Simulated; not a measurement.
What x(Hg) = 0.5, 10 atoms, I4mm does to PbTiO3

Take PbTiO₃ (space group P4mm, No. 99; a = 3.8604 Å, c = 4.2601 Å) as the base.

The other end (x = 1) is TiHgO3 (space group P4mm, No. 99; a hypothetical phase, not in the database extracts checked): 11.91 Å³/atom, gap zero; this end may not be an ambient phase.

Now apply this change: a fraction x = 0.5 of the Pb sites is given to Hg, ordered in a cell of 10 atoms (starting symmetry I4mm) and fully relaxed.

The values are results of PBEsol (plane waves to 420 eV, PAW, no spin-orbit coupling), not measurements. Γ-centred 9×9×9 mesh, Fermi–Dirac width 0.05 eV, for the changed cell.

The density goes up by 0.20 g/cm³, from 7.93 g/cm³ to 8.13 g/cm³ and the shortest interatomic distance rises by 0.023 Å to 1.785 Å. The band gap goes from 1.70 eV to zero and the mixing energy comes out as 0.00 eV/atom (to 0.01 eV only: unlike meshes or grids) (against an end that may be hypothetical). The deviation of the volume from the linear (Vegard-type) interpolation comes out as -0.4 %.

Final structure:

```
CELL_PARAMETERS angstrom
     -2.72522     2.72522     4.12420
      2.72522    -2.72522     4.12420
      2.72522     2.72522    -4.12420
ATOMIC_POSITIONS crystal
  Ti 0.77200 0.27200 0.50000
  Ti 0.27200 0.77200 0.50000
  Pb 0.00737 0.00737 0.00000
  Hg 0.48983 0.48983 0.00000
  O  0.55562 0.05562 0.50000
  O  0.05562 0.55562 0.50000
  O  0.56083 0.56083 0.50088
  O  0.05995 0.05995 0.49912
  O  0.05995 0.56083 0.00000
  O  0.56083 0.05995 0.00000
```

Each cell is one ordered arrangement of few atoms, which overstates ordering effects compared with a random alloy. With Hg and Pb present, leaving out spin-orbit coupling can change the band edges. Stability against distortions was not tested. No Hubbard U is applied, and correlation can decide whether such a compound is a metal. The final runs are not spin-polarised. A zero or small gap of Ti2HgPbO6 and TiHgO3 can be the functional's error rather than a property of the material.

The program is a first-principles code.
